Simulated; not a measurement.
# What tensor shear ε_yz = +1.03 % does to BeSe

The reference is BeSe in the zinc blende structure (space group F-43m, No. 216; a = 5.1618 Å). Axes: x, y, z lie along the cube axes.

One thing is altered: a pure shear with ε_yz = ε_zy = 0.0103, atoms relaxed at fixed cell.

Level of theory: r2SCAN (PAW, without spin-orbit coupling). k-mesh 11×11×11 (Γ-centred); smearing 0.05 eV (Fermi–Dirac).

The volume per atom stays 17.19 Å³ and the shortest interatomic distance shrinks by 0.017 bohr, from 4.224 bohr to 4.207 bohr. The energy goes up by 1.6 meV/atom and the band gap decreases by 0.096 eV (3.12 eV → 3.03 eV). The gap character amounts to indirect, Γ → X and the smallest direct gap shrinks by 0.14 eV (5.04 eV → 4.90 eV). The valence-band top at Γ (three highest levels, from the VBM) changes from 0.00, 0.00, 0.00 eV to 0.00, -0.08, -0.16 eV and the stress (xx, yy, zz, yz, xz, xy; compression positive) is (0.01, 0.05, 0.05, -1.46, 0.00, 0.00) GPa.

The cells carry an imposed strain or load. Stability against distortions was not tested. k-point labels follow each cell's own Brillouin zone.
